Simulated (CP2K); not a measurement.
## Short convergence ladders for a (100) slab of TiO2 (cut from a parent of space group no. 136; 6 atoms in the cell)

```
TiO2
1.0
    4.57623     0.00000     0.00000
    0.00000     2.95112     0.00000
    0.00000     0.00000    18.07281
Ti O
2 4
Cartesian
  0.00000   0.00000  10.18042
  2.28811   1.47556   7.89231
  1.39575   0.00000   7.00000
  0.89236   1.47556   9.28811
  3.68387   1.47556  11.07282
  3.18048   0.00000   8.78471
```

Base method: PBE, GPW, DZVP-MOLOPT-SR-GTH basis, GTH-PBE potentials (GTH_POTENTIALS) (CP2K).

Base settings: CUTOFF = 600 Ry; REL_CUTOFF = 50 Ry; SMEAR/METHOD = FERMI_DIRAC; ELECTRONIC_TEMPERATURE = 580.23 K; KPOINTS/SCHEME = MONKHORST-PACK 3 4 1; GAMMA_CENTERED = T; XC_FUNCTIONAL = PBE; Ti/BASIS_SET = DZVP-MOLOPT-SR-GTH; Ti/POTENTIAL = GTH-PBE-q12; O/BASIS_SET = DZVP-MOLOPT-SR-GTH.

Core times come from one kind of shared machine, to one figure; runs under 30 s give none.

**The vacuum**

The mesh stays at the base's, so the ladder's end is converged at best in this setting alone.

Only quantities that move along the ladder and can be compared are tabulated; forces are left out, as grid noise moves with the cell; the gap is left out on so coarse a mesh.

```tsv
vacuum between outermost atoms (Å)	free energy less the last step's (meV/atom)	core time / last (rough)
3.0	-15.78	0.2
4.0	-4.19	0.2
5.0	-1.00	0.2
6.0	-0.09	0.2
7.0	-0.34	0.2
10.0	-0.26	0.2
14.0	0.07	0.3
20.0	0.08	0.4
30.0	0.00	1
```

Smallest vacuum between outermost atoms (Å) that holds the free energy within 0.5 meV/atom of the last step, with all finer ones: 6.0, at about 0.2 of the last step's time; the step before is off by 1.0 meV/atom.

**The k-point mesh**

Moved along: GAMMA_CENTERED.

Only quantities that move along the ladder and can be compared are tabulated.

| KPOINTS/SCHEME | free energy less the last step's (meV/atom) | largest difference of a force vector from the last step's (eV/Å) | gap on the mesh (eV) |
|---|---|---|---|
| MONKHORST-PACK 2 2 1 | 69.41 | 0.827 | 2.684 |
| MONKHORST-PACK 2 3 1 | 7.40 | 0.048 | 2.451 |
| MONKHORST-PACK 3 4 1 | 2.07 | 0.036 | 2.688 |
| MONKHORST-PACK 4 5 1 | 0.36 | 0.010 | 2.472 |
| MONKHORST-PACK 5 7 1 | 0.01 | 0.001 | 2.484 |
| MONKHORST-PACK 6 10 1 | 0.00 | 0.000 | 2.437 |
| MONKHORST-PACK 9 13 1 | 0.00 | 0.000 | 2.427 |
| MONKHORST-PACK 12 18 1 | 0.00 | 0.000 | 2.417 |
| MONKHORST-PACK 14 21 1 | 0.00 | 0.000 | 2.417 |

Coarsest KPOINTS/SCHEME that holds the free energy within 1 meV/atom of the last step, with all finer ones: MONKHORST-PACK 4 5 1; the step before is off by 2.1 meV/atom.

Coarsest KPOINTS/SCHEME that holds the forces within 0.005 eV/Å of the last step, with all finer ones: MONKHORST-PACK 5 7 1; the step before is off by 0.010 eV/Å.

The gap on the mesh jumps up and down from mesh to mesh; it is no smooth measure of convergence.

**The cutoff of the density grid**

The mesh stays at the base's, so the ladder's end is converged at best in this setting alone.

Only quantities that move along the ladder and can be compared are tabulated; the gap is left out on so coarse a mesh.

```tsv
CUTOFF	free energy less the last step's (meV/atom)	largest difference of a force vector from the last step's (eV/Å)	core time / last (rough)
300 Ry	-0.19	0.199	0.2
360 Ry	-0.88	0.115	0.1
420 Ry	-0.93	0.160	0.2
510 Ry	0.71	0.072	0.2
600 Ry	-0.09	0.070	0.2
720 Ry	-0.32	0.039	0.2
900 Ry	-0.05	0.001	0.4
1200 Ry	0.00	0.000	1
```

Coarsest CUTOFF that holds the free energy within 0.5 meV/atom of the last step, with all finer ones: 600 Ry, at about 0.2 of the last step's time; the step before is off by 0.71 meV/atom.

Coarsest CUTOFF that holds the forces within 0.005 eV/Å of the last step, with all finer ones: 900 Ry, at about 0.4 of the last step's time; the step before is off by 0.039 eV/Å.

On the base run: the starting cell has typed, rounded lattice constants, without a prior relaxation at this level. The slab is cut from that crystal, and its faces are unrelaxed. Its lattice was rescaled by up to half a per cent. Spin polarisation is off, though cut faces can carry moments; a gap of a slab can lie between surface states. Values carry the incompleteness of an atom-centred basis. In the base run, forces exceed 1 eV/Å. Another mesh or the band path of this cell gives a smaller gap, so this value is not converged in the mesh.
